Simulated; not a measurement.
**Cu on monolayer 1H MoS2, one in a 3x3 cell, started at the site 'hollow S-S-S'**

Host crystal: monolayer 1H MoS2, with a band gap (PBE, scalar-relativistic without spin-orbit coupling).

All values below come from PBE (plane waves to 420 eV, PAW).

Set-up: 28 atoms; mesh 2x2x1; 0.01 eV smearing; dipole correction on; 1 atoms held, the rest relaxed; held to the part of the start's symmetry that mesh and held atoms allow; spin-polarised, ending with about 0.5 μB a cell, a value that depends on the mesh; orders that need a larger cell were not tried, no spin-orbit, no U, no dispersion correction. The slab shows no gap over 0.04 eV on its mesh. At the end it is bonded to 3 S. In PBE this state lies 0.13 eV over the lowest of the starts that converged ('bridge S-S (span 3.2 Å)').

```
Quantity                                                                                                               Result
--------------------------------------------------------------------------------------  -------------------------------------
adsorption energy against an atom of fcc Cu                                                                           2.32 eV
work function of the top face                                                                                         4.11 eV
change of the step from the bottom to the top vacuum level, against the clean slab                                   -0.49 eV
energy released by relaxation                                                                                        0.089 eV
height of the binding atom over the mean of the host atoms within 0.3 Å of the top one                                1.423 Å
nearest host atoms of the binding atom                                                  S at 2.31 Å, S at 2.31 Å, S at 2.31 Å
largest move of a host atom                                                                                            0.05 Å
cost                                                                                           around 13 core-minutes (rough)
```

A negative adsorption energy means that the adsorbate is more stable on the surface than in its reference.
